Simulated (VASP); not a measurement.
GaN: energy against the displacement of an atom

GaN (wurtzite, P6_3mc, 11.359 Å³/atom and stress up to 0.25 GPa in the relaxed cell, c along z) under a displacement u of the N atom at (1.591, 0.919, 1.953) Å, one of 4 in the cell, and of all its periodic images, along (0, 0, 1). PBEsol in VASP (plane waves, PAW), 600 eV, 12×12×6 Γ-centred mesh, Gaussian smearing 0.05 eV; the cell and the other atoms are held.

Here u stands for displacement and y for E less E0.

```
displacement (Å)  E less E0 (meV/cell)
----------------  --------------------
-0.070                            46.2
-0.040                            14.4
-0.020                             3.4
0.000                              0.0
0.020                              3.6
0.040                             13.7
0.070                             40.1
0.180                                ?
```

The 7 complete rows are fitted with a parabola, y against u. Least squares gives y = -0.03 - 32.68·u + 8809.9·u². Residuals (row less fit): 0.77, -0.97, -0.75, 0.03, 0.76, 0.94, -0.75; standard error 1.02 (degrees of freedom: 4). Twice the quadratic coefficient is the force constant of this zone-centre displacement, 17.6 ± 0.4 eV/Å².

**Question.** Predict the withheld y at u = 0.180 from the fit, and compare with the calculation.

**Answer.** y = -0.03 - 32.68 × 0.18 + 8809.9 × 0.18² = 279.53 meV/cell. The calculation gives 231.5 meV/cell, 48.03 meV/cell below the prediction (20.7 % of the range of y in the table). The row lies outside the fitted rows, so this is an extrapolation. From the scatter of the fitted rows alone, a prediction at this place has a standard error of 6.33 meV/cell, so the miss is 7.6 times that.

A polynomial of degree 3 through the 12 other runs of the series gives 225.9 there, so most of the miss is curvature that the fit leaves out. Rows are the converged runs of the series near zero and its far end, less any whose ions stayed unrelaxed beside relaxed ones; series whose fitted rows scatter by over a few per cent of the range, as at a crossing or softening among them, aren't shown in this form. Most that stay on the fit to the last digits aren't either.
